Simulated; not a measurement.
## Effective masses and thermopower of ZnTe under load (space group I-4m2)

Here is the system:

```xyz
2
Lattice="0.0000 3.1582 2.9449 3.1582 0.0000 2.9449 3.1582 3.1582 0.0000" Properties=species:S:1:pos:R:3 pbc="T T T"
Zn     3.1582     3.1582     2.9449
Te     1.5791     1.5791     1.4725
```

Computed with r2SCAN with spin-orbit coupling, rigid bands (plane waves, PAW). Condition of this run: biaxial stress xx = yy = -2 GPa (compression positive) (the target of the relaxation). Cell: cell and atoms relaxed with r2SCAN, then loaded as said.

```json
{
 "band_gap": "1.27 eV",
 "electron conductivity mass (300 K, dilute)": "0.109 (x), 0.109 (y), 0.112 (z) mₑ",
 "hole conductivity mass (300 K, dilute)": "0.49 (x), 0.49 (y), 0.22 (z) mₑ",
 "effective density of states N_c (300 K)": "8.4e17 cm⁻³",
 "effective density of states N_v (300 K)": "4.7e18 cm⁻³",
 "density_of_states_mass_electrons": "0.104 mₑ",
 "density_of_states_mass_holes": "0.33 mₑ",
 "Seebeck coefficient, n-type 1e19 cm⁻³, 300 K": "-70 μV/K",
 "best n-type power factor at 300 K for τ = 10 fs (best axis; densities from 1e16 to 1e21 cm⁻³ tried, whether or not they can be reached)": "14.3 μW/(cm·K²) at 3e20 cm⁻³",
 "Seebeck coefficient, p-type 1e19 cm⁻³, 300 K": "189 μV/K",
 "best p-type power factor at 300 K for τ = 10 fs (best axis; densities from 1e16 to 1e21 cm⁻³ tried, whether or not they can be reached)": "5.1 μW/(cm·K²) at 3e20 cm⁻³"
}
```

Rigid bands; masses and Seebeck coefficients take one relaxation time τ for all states and one kind of carrier; polarons and phonon drag are left out.
